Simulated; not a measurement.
## Stackings of Sc-slab on WSe2

Shifts are of the upper layer in fractions of its own cell; each row is held in its registry by symmetry or ends near it. The vacuum step is the top level less the bottom one. Sheets (WSe2 trigonal-prismatic (1H); layers strained to one cell).

All values below come from PBE+D3(BJ) (plane waves to 420 eV, PAW). Scalar-relativistic, without spin–orbit coupling; with elements this heavy it can move edges by tenths of an eV. A dipole correction is on.

```json
[
 {"registry and contact": "antiparallel, shifted by (1/3,2/3), started at 2.7 Å; facing atoms over hollows or bridges", "space group": "P3m1", "spacing (Å)": "2.31", "energy over the lowest (meV/Å²)": "44.4", "vacuum step (eV)": "-0.51"},
 {"registry and contact": "antiparallel, shifted by (2/3,1/3), started at 2.9 Å; facing atoms over hollows or bridges", "space group": "P3m1", "spacing (Å)": "2.00", "energy over the lowest (meV/Å²)": "0.0", "vacuum step (eV)": "-0.28"},
 {"registry and contact": "parallel, no shift, started at 2.9 Å; facing atoms over hollows or bridges", "space group": "P3m1", "spacing (Å)": "2.00", "energy over the lowest (meV/Å²)": "1.2", "vacuum step (eV)": "-0.35"},
 {"registry and contact": "parallel, shifted by (1/3,2/3), started at 2.9 Å; facing Sc atop Se", "space group": "P3m1", "spacing (Å)": "2.77", "energy over the lowest (meV/Å²)": "48.2", "vacuum step (eV)": "-0.50"},
 {"registry and contact": "parallel, shifted by (2/3,1/3), started at 2.9 Å; facing atoms over hollows or bridges", "space group": "P3m1", "spacing (Å)": "2.29", "energy over the lowest (meV/Å²)": "39.9", "vacuum step (eV)": "-0.44"}
]
```
